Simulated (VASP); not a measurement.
AlN: band gap against strain

AlN (wurtzite, P6_3mc, 10.458 Å³/atom and stress up to 0.12 GPa in the relaxed cell, c along z) under a strain ε along a direction in the basal plane (axis x), the other axes held. PBEsol in VASP (plane waves, PAW), 600 eV, 12×12×6 Γ-centred mesh, Gaussian smearing 0.05 eV; ions are relaxed, or left where forces stay under 0.02 eV/Å, within the symmetry of each cell. Gaps are the smallest on the run's k-mesh, which can miss an edge that lies off it, without spin-orbit coupling; in all rows the valence edge lies at Γ and the conduction edge at Γ.

Here s stands for strain and Eg for gap.

```
strain (%)  gap (eV)
----------  --------
-3.00              ?
-1.50          4.284
-1.00          4.228
-0.50          4.171
0.00           4.115
```

Problem. Fit Eg against s with a straight line, and predict the withheld value at s = -3.00.

Solution. Means: s -0.75000, Eg 4.1995. About the means, the sum of products is -0.14100 and the sum of squares of s is 1.2500; the slope is their ratio. Least squares gives Eg = 4.1149 - 0.11280·s. Residuals (row less fit): -0.0001, 0.0003, -0.0003, 0.0001; standard error 0.0003 (degrees of freedom: 2). Over these rows the gap moves by -11.28 ± 0.03 eV per unit strain. At the withheld row, Eg = 4.1149 - 0.11280 × (-3.0) = 4.4533 eV. The calculation gives 4.428 eV, 0.0253 eV below the prediction (8.1 % of the range of Eg with the withheld row counted). The row lies outside the fitted rows, so this is an extrapolation. The scatter of the fitted rows lies at the last printed digit.

A polynomial of degree 2 through the 6 other runs of the series gives 4.453 there. Rows are the converged runs of the series near zero and its far end, less any whose ions stayed unrelaxed beside relaxed ones; series whose fitted rows scatter by over a few per cent of the range, as at a crossing or softening among them, aren't shown in this form. Most that stay on the fit to the last digits aren't either.
